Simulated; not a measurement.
The slab is alpha-Al2O3(0001), fully hydroxylated, (sqrt3 x sqrt3)R30 cell, 3 oxygen layers, lowest OH layer fixed; cell 8.3 x 8.3 Å at 120°; about 4 Å thick over the host's atoms, 18 atoms held. The numbers are results of PBE-D3(BJ) (plane waves to 420 eV, PAW), not measurements. Sampling: 1x1x1 k points. The slab states were run without spin polarisation. No Hubbard U. Results hold for this slab, coverage and mesh. Energies are static: no zero-point or thermal part. Each state was relaxed from one prepared geometry.

One TiF4 a cell is brought to alpha-Al2O3(0001). Relaxed result near the molecule:

| atom | x (Å) | y (Å) | z (Å) |
|---|---|---|---|
| O(3) | -3.894 | 4.170 | 6.114 |
| O(4) | -6.296 | 0.020 | 6.101 |
| O(5) | -1.543 | 0.029 | 6.107 |
| O(7) | -3.939 | 1.368 | 6.421 |
| H(50) | -3.110 | -1.315 | 6.214 |
| H(51) | -3.718 | 4.144 | 7.066 |
| H(52) | -6.026 | 0.077 | 7.033 |
| H(53) | -1.493 | 0.121 | 7.071 |
| H(55) | -4.412 | 2.220 | 6.254 |
| H(56) | -6.908 | 2.860 | 7.073 |
| Ti(a0) | -3.883 | 1.324 | 8.650 |
| F(a1) | -5.492 | 0.516 | 8.585 |
| F(a2) | -3.920 | 3.119 | 8.565 |
| F(a3) | -2.331 | 0.411 | 8.556 |
| F(a4) | -3.857 | 1.318 | 10.423 |

What is the adsorption energy against the free TiF4 and the slab before, and how much of it is dispersion?

-1.07 eV (negative: bound); the D3 term gives -0.49 eV of it. Bonds to the surface: O(7)-Ti(a0) 2.23 Å.

Here TiF4 is the monomer.
